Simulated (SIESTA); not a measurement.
Input and output of a self-consistent single point for CsGeBr3 (P1, 5 atoms in the cell) (SIESTA)

Method of the run: GGA PBEsol, numerical atomic orbitals DZP, PseudoDojo PBEsol standard norm-conserving potentials (rewritten from UPF to PSML) in SIESTA 5.4.2.

This input was run:

```
# files in the folder: Cs.psml Ge.psml Br.psml (PseudoDojo PBEsol standard)
SystemName  CsGeBr3
SystemLabel csgebr3

NumberOfAtoms                5
NumberOfSpecies              3
%block ChemicalSpeciesLabel
  1 55 Cs
  2 32 Ge
  3 35 Br
%endblock ChemicalSpeciesLabel
LatticeConstant              1.0 Bohr
%block LatticeVectors
    10.456478257    0.000000000    0.000000000
     0.000000000   10.456478257    0.000000000
     0.000000000    0.000000000   10.456478257
%endblock LatticeVectors
AtomicCoordinatesFormat      Bohr
%block AtomicCoordinatesAndAtomicSpecies
     0.018507967    0.034997833   -0.011857646  1
     5.267524117    5.020113385    5.341859221  2
     5.364790278    5.452896564   -0.021456693  3
     0.047075065    5.336055876    5.144221326  3
     4.986830415   -0.159335816    5.231951178  3
%endblock AtomicCoordinatesAndAtomicSpecies

XC.functional                GGA
XC.authors                   PBEsol
PAO.BasisSize                DZP
PAO.EnergyShift              0.01 Ry
MeshCutoff                   300 Ry
%block kgrid.MonkhorstPack
    3   0   0  0.0
    0   3   0  0.0
    0   0   3  0.0
%endblock kgrid.MonkhorstPack
OccupationFunction           FD
ElectronicTemperature        10.0 meV

MaxSCFIterations             150
SCF.Mixer.Method             Broyden
SCF.Mixer.Weight             0.2
SCF.Mixer.History            6
SCF.DM.Tolerance             1.0E-04
Diag.ParallelOverK           true
WriteForces                  true
Charge.Mulliken              end
```

Output, abridged:

```
reinit: Reading from file input.fdf

reinit: System Name: CsGeBr3
reinit: System Label: csgebr3

coor:   Atomic-coordinates input format  =     Cartesian coordinates
coor:                                            (in Bohr units)

siesta: Atomic coordinates (Bohr) and species
siesta:      0.01851   0.03500  -0.01186  1        1
siesta:      5.26752   5.02011   5.34186  2        2
siesta:      5.36479   5.45290  -0.02146  3        3
siesta:      0.04708   5.33606   5.14422  3        4
siesta:      4.98683  -0.15934   5.23195  3        5

siesta: System type = bulk

initatomlists: Number of atoms, orbitals, and projectors:      5    66    90

siesta: ******************** Simulation parameters ****************************
redata: Spin configuration                          = none
redata: Time-Reversal Symmetry                      = T
redata: Number of Atomic Species                    =        3
redata: Mesh Cutoff                                 =   300.0000 Ry
redata: Net charge of the system                    =     0.0000 |e|
redata: Min. number of SCF Iter                     =        0
redata: Max. number of SCF Iter                     =      150
redata: SCF convergence failure will abort job
redata: SCF mix quantity                            = Hamiltonian
redata: Mix DM or H after convergence               =   F
redata: Recompute H after scf cycle                 =   F
redata: Mix DM in first SCF step                    =   T
redata: No kicks to SCF
redata: DM Mixing Weight for Kicks                  =     0.5000
redata: Require Harris convergence for SCF          =   F
redata: Harris energy tolerance for SCF             =     0.000100 eV
redata: Require DM convergence for SCF              =   T
redata: DM tolerance for SCF                        =     0.000100
redata: Require EDM convergence for SCF             =   F
redata: EDM tolerance for SCF                       =     0.001000 eV
   [... lines left out ...]
diag: Parallel distribution                         =     1 x     1
diag: Used triangular part                          = Lower
diag: Absolute tolerance                            =  0.100E-15
diag: Orthogonalization factor                      =  0.100E-05
diag: Memory factor                                 =  1.0000

superc: Internal auxiliary supercell:     5 x     5 x     5  =     125
superc: Number of atoms, orbitals, and projectors:    625   8250  11250

                        Single-point calculation

superc: Internal auxiliary supercell:     5 x     5 x     5  =     125
superc: Number of atoms, orbitals, and projectors:    625   8250  11250

outcell: Unit cell vectors (Ang):
        5.533330    0.000000    0.000000
        0.000000    5.533330    0.000000
        0.000000    0.000000    5.533330

outcell: Cell vector modules (Ang)   :    5.533330    5.533330    5.533330
outcell: Cell angles (23,13,12) (deg):     90.0000     90.0000     90.0000
outcell: Cell volume (Ang**3)        :    169.4181
new_DM -- step:     1
Initializing Density Matrix...

Attempting to read DM from file... Failed...
DM filled with atomic data:

InitMesh: MESH = 60 x 60 x 60 = 216000
InitMesh: Mesh cutoff (required, used) =   300.000   324.961 Ry

stepf: Fermi-Dirac step function
        iscf     Eharris(eV)        E_KS(eV)     FreeEng(eV)     dDmax    Ef(eV) dHmax(eV)
   scf:    1    -4353.410959    -4347.994965    -4347.994965  0.661419 -4.295422  4.663037
   scf:    2    -4348.455224    -4348.238579    -4348.238579  0.041071 -5.102643  3.070888
   scf:    3    -4348.488713    -4348.404409    -4348.404409  0.078517 -2.807328  0.340487
   scf:    4    -4348.422253    -4348.415732    -4348.415732  0.016949 -2.877192  0.221979
   scf:    5    -4348.416841    -4348.416614    -4348.416614  0.010224 -3.033183  0.071887
   scf:    6    -4348.417055    -4348.416864    -4348.416864  0.000809 -3.014415  0.025598
   scf:    7    -4348.416944    -4348.416908    -4348.416908  0.000553 -3.010616  0.011162
   scf:    8    -4348.416931    -4348.416921    -4348.416921  0.000558 -3.009724  0.002520
   scf:    9    -4348.416923    -4348.416922    -4348.416922  0.000207 -3.010478  0.001448
   scf:   10    -4348.416922    -4348.416922    -4348.416922  0.000071 -3.010857  0.001183
   scf:   11    -4348.416922    -4348.416922    -4348.416922  0.000043 -3.011055  0.000935
SCF Convergence by DM+H criterion
max |DM_out - DM_in|         :     0.0000429868
max |H_out - H_in|      (eV) :     0.0009348320
SCF cycle converged after 11 iterations

Using DM_out to compute the final energy and forces

siesta: E_KS(eV) =            -4348.4169

siesta: E_KS - E_eggbox =     -4348.4169

siesta: Atomic forces (eV/Ang):
     1   -0.021326    0.045303   -0.012312
     2   -0.015656    0.078511   -0.053676
     3   -0.052746   -0.205425    0.009672
     4   -0.073801   -0.145329    0.054013
     5    0.166833    0.227295    0.001182
   Tot    0.003305    0.000355   -0.001120
   Max    0.227295
   Res    0.105200    sqrt( Sum f_i^2 / 3N )
   Max    0.227295    constrained

Stress tensor Voigt[x,y,z,yz,xz,xy] (kbar):       13.89       13.86       13.06        0.79        0.03       -0.03
(Free)E + p*V (eV/cell)    -4349.8556
Target enthalpy (eV/cell)    -4348.4169

siesta: Program's energy decomposition (eV):
siesta: Ebs     =      -695.024167
siesta: Eions   =      5548.002814
siesta: Ena     =      1053.718219
siesta: Ekin    =      2330.443939
siesta: Enl     =     -1015.284033
siesta: Eso     =         0.000000
siesta: Edftu   =         0.000000
siesta: DEna    =        24.203975
siesta: DUscf   =         0.712218
siesta: DUext   =         0.000000
siesta: Ex      =     -1106.091844
siesta: Ec      =       -88.116582
siesta: Exc     =     -1194.208426
siesta: Eharris =     -4348.416922
siesta: Etot    =     -4348.416922
siesta: FreeEng =     -4348.416922

siesta: Atomic forces (eV/Ang):
siesta:      1   -0.021326    0.045303   -0.012312
siesta:      2   -0.015656    0.078511   -0.053676
siesta:      3   -0.052746   -0.205425    0.009672
siesta:      4   -0.073801   -0.145329    0.054013
siesta:      5    0.166833    0.227295    0.001182
siesta: ----------------------------------------
siesta:    Tot    0.003305    0.000355   -0.001120

siesta: Stress tensor (static) (eV/Ang**3):
siesta:     0.008668   -0.000020    0.000020
siesta:    -0.000020    0.008653    0.000495
siesta:     0.000020    0.000495    0.008153

siesta: Cell volume =        169.418064 Ang**3

siesta: Pressure (static):
   [... lines left out ...]
siesta:         -13.60516793        -11.79658182  kBar
   [... lines left out ...]
               5s      6s      6s      5py     5pz     5px     6py     6pz
               6px
   1  9.017   2.008   0.408  -0.069   2.004   2.004   2.004   0.220   0.220
              0.219

Species: Ge
Atom  Qatom  Qorb
               4s      4s      4py     4pz     4px     4py     4pz     4px
               3dxy    3dyz    3dz2    3dxz    3dx2-y2 4dxy    4dyz    4dz2
               4dxz    4dx2-y2
   2 14.332   1.806   0.059   0.524   0.528   0.529   0.075   0.073   0.072
              2.003   2.003   1.999   2.003   1.998   0.091   0.091   0.194

              0.090   0.196

Species: Br
Atom  Qatom  Qorb
               4s      4s      4py     4pz     4px     4py     4pz     4px
               4Pdxy   4Pdyz   4Pdz2   4Pdxz   4Pdx2-y2
   3  6.882   1.684   0.119   1.755   1.401   1.765   0.027   0.065   0.024
              0.003   0.007   0.025   0.006   0.003
   4  6.882   1.685   0.118   1.759   1.761   1.400   0.026   0.025   0.064
              0.006   0.003   0.009   0.006   0.019
   5  6.886   1.685   0.118   1.396   1.770   1.765   0.065   0.020   0.022
              0.007   0.006   0.009   0.003   0.020

mulliken: Qtot =       44.000

Mulliken Atomic Populations:
Atom #   charge [q] valence [e]  Species
     1    -0.017464    9.017464  Cs
     2    -0.332009   14.332009  Ge
     3     0.118087    6.881913  Br
     4     0.117524    6.882476  Br
     5     0.113862    6.886138  Br
 Total     0.000000
```

The run converged in 11 iterations.

The starting cell comes from a database of computed structures (which also holds hypothetical and non-ambient phases and stackings), without a prior relaxation at this level. Its atoms were displaced at random from the sites of space group no. 221. Values carry the incompleteness of an atom-centred basis. The Mulliken charges (Ge negative, Br positive) have the wrong sign for a bromide: they depend on how the overlapping orbitals share the density, and are no measure of the ionic charges.
